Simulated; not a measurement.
Unnamed-code run on a (001) slab of Rb2ZnF4 (cut from a parent of space group no. 139; 14 atoms in the cell): self-consistent single point.

Computed with PBEsol, default PAW files made with PBE (plane waves; the unnamed code).

```yaml
crystal:
  lattice:
    - [4.13518, 0.00000, 0.00000]
    - [0.00000, 4.13518, 0.00000]
    - [0.00000, 0.00000, 24.91681]
  atoms:
    - { symbol: Rb, position: [0.00000, 0.00000, 0.28134] }
    - { symbol: Rb, position: [0.50000, 0.50000, 0.71866] }
    - { symbol: Zn, position: [0.00000, 0.00000, 0.63769] }
    - { symbol: F, position: [0.00000, 0.00000, 0.71906] }
    - { symbol: F, position: [0.50000, 0.50000, 0.28093] }
    - { symbol: F, position: [0.00000, 0.50000, 0.63769] }
    - { symbol: F, position: [0.50000, 0.00000, 0.63769] }
    - { symbol: Rb, position: [0.50000, 0.50000, 0.55673] }
    - { symbol: Rb, position: [0.00000, 0.00000, 0.44327] }
    - { symbol: Zn, position: [0.50000, 0.50000, 0.36231] }
    - { symbol: F, position: [0.50000, 0.50000, 0.44368] }
    - { symbol: F, position: [0.00000, 0.00000, 0.55632] }
    - { symbol: F, position: [0.50000, 0.00000, 0.36231] }
    - { symbol: F, position: [0.00000, 0.50000, 0.36231] }
```

Reference input (self-consistent single point, DFT, PBEsol, plane waves, default PAW files made with PBE): basis.ecutwfc = 30.9 Ry; kpoints.mp_grid.grid = 5 5 1; hamiltonian.xc = pbesol; hamiltonian.pseudopotentials = {kind: paw} (the program's default PAW files); scf.occupations.method = fermi_dirac; scf.occupations.width = 0.0037 Ry. This run's input differs from it in these lines:

Unnamed-code input:
```diff
@@ -22,3 +22,3 @@
 basis:
-  ecutwfc: 30.9 Ry
+  ecutwfc: 18.4 Ry
 kpoints:
```

The program printed (abridged):

```
SCF iter   1: F=—  HF=-25824.543618 eV  |F-HF|=—  |Δ(HF+E_count)|=         —  Δρ=5.84e-2  dr2=4.88e0  ethr=1.77e-3  ⟨swp⟩=6.7  Hψ=1898  notcnv=0  defer=5
all-band conjugate gradients solve this SCF's bands
preconditioner: auto → Resta (q_TF=auto, 2.196 Å⁻¹)
SCF iter   2: F=—  HF=-25822.782558 eV  |F-HF|=—  |Δ(HF+E_count)|=    1.76e0  Δρ=1.52e-2  dr2=4.57e-1  ethr=1.77e-3  ⟨swp⟩=2.5  Hψ=860  notcnv=0  defer=50
   [... lines left out ...]
SCF iter   5: F=—  HF=-25822.754010 eV  |F-HF|=—  |Δ(HF+E_count)|=   5.54e-3  Δρ=2.04e-4  dr2=7.35e-5  ethr=1.07e-5  ⟨swp⟩=2.0  Hψ=755  notcnv=0  defer=45
SCF iter   6: F=—  HF=-25822.754062 eV  |F-HF|=—  |Δ(HF+E_count)|=   5.25e-5  Δρ=1.16e-4  dr2=3.25e-5  ethr=6.34e-8  ⟨swp⟩=2.0  Hψ=707  notcnv=0  defer=45
SCF iter   7: F=—  HF=-25822.754067 eV  |F-HF|=—  |Δ(HF+E_count)|=   4.63e-6  Δρ=2.19e-5  dr2=7.66e-7  ethr=2.80e-8  ⟨swp⟩=2.0  Hψ=745  notcnv=0  defer=45
SCF iter   8: F=-25822.754067 eV  HF=-25822.754067 eV  |F-HF|=1.84e-8  |Δ(HF+E_count)|=   6.12e-7  Δρ=3.48e-6  dr2=2.87e-8  ethr=8.62e-11  ⟨swp⟩=13.8  Hψ=2230  notcnv=0
SCF 1 converged in 8 iterations: F = -25822.754067 eV  dr2 = 2.87e-8
Free energy (F): -25822.754067 eV
Internal energy: -25822.754067 eV  (E = F + TS)
E sigma→0 (E₀):  -25822.754067 eV
Fermi energy:    1.470366 eV
--- Forces (eV/Å), atoms counted from 1 ---
  atom   1  Rb    -0.00000000     0.00000000     0.18707995
  atom   2  Rb     0.00000000     0.00000000    -0.18707995
  atom   3  Zn     0.00000000     0.00000000     0.11661797
  atom   4  F      0.00000000     0.00000000    -0.53604108
  atom   5  F     -0.00000000     0.00000000     0.53604108
  atom   6  F      0.00000000     0.00000000    -0.00184731
  atom   7  F      0.00000000     0.00000000    -0.00184731
  atom   8  Rb     0.00000000     0.00000000     0.14626544
  atom   9  Rb    -0.00000000     0.00000000    -0.14626544
   [... lines left out ...]
  atom  14  F     -0.00000000     0.00000000     0.00184731
--- Stress (GPa, compression-positive) ---
       -2.176027       0.000000       0.000000
        0.000000      -2.176027      -0.000000
        0.000000      -0.000000      -2.247552
  P = ⅓ Tr σ = -2.1999 GPa (-21.999 kbar)
  The stress holds the Pulay correction. Without it, at fixed plane waves, as pw.x and ABINIT print it: P = -45.2770 GPa
```

The run converged in 8 iterations. Against the reference run the free energy rises by 1.73 eV/atom, the largest force goes from 0.166 to 0.536 eV/Å and the gap on the mesh goes from 4.373 to 4.678 eV.

The starting cell comes from a database of computed structures (which also holds hypothetical and non-ambient phases and stackings), without a prior relaxation at this level. The slab is cut from that crystal, and its faces are unrelaxed. Its lattice was rescaled by up to half a per cent. Spin polarisation is off, though cut faces can carry moments; a gap of a slab can lie between surface states. The cutoff lies below the one recommended for these files.
